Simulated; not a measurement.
**Carrier properties of C (R-3m)**

```xyz
2
Lattice="0.0678 1.8405 1.8405 1.8405 0.0678 1.8405 1.8405 1.8405 0.0678" Properties=species:S:1:pos:R:3 pbc="T T T"
C     -0.0009    -0.0009    -0.0009
C      0.9381     0.9381     0.9381
```

Level of theory: PBE, rigid bands (plane waves, PAW, scalar-relativistic). Condition of this run: uniaxial stress along [111] of -55 GPa (compression positive) (the target of the relaxation). Cell: cell and atoms relaxed with PBEsol, then loaded as said.

The band gap comes out as 3.92 eV and the electron conductivity mass (300 K, dilute) comes out as 0.43 mₑ. The hole conductivity mass (300 K, dilute) is 0.49 mₑ, the effective density of states N_c (300 K) comes out as 8.0e19 cm⁻³ and the effective density of states N_v (300 K) is 2.8e19 cm⁻³. The density-of-states mass, electrons comes out as 2.2 mₑ. The density-of-states mass, holes is 1.08 mₑ and the Seebeck coefficient, n-type 1e19 cm⁻³, 300 K is -400 μV/K. The best n-type power factor at 300 K for τ = 10 fs (best axis; densities from 1e16 to 1e21 cm⁻³ tried, whether or not they can be reached) comes out as 35 μW/(cm·K²) at 3e20 cm⁻³. The Seebeck coefficient, p-type 1e19 cm⁻³, 300 K comes out as 334 μV/K and the best p-type power factor at 300 K for τ = 10 fs (best axis; densities from 1e16 to 1e21 cm⁻³ tried, whether or not they can be reached) is 13.8 μW/(cm·K²) at 1e20 cm⁻³.

Rigid bands; masses and Seebeck coefficients take one relaxation time τ for all states and one kind of carrier; polarons and phonon drag are left out. Spin-orbit coupling is left out. Geometry: cell and atoms relaxed with PBEsol.
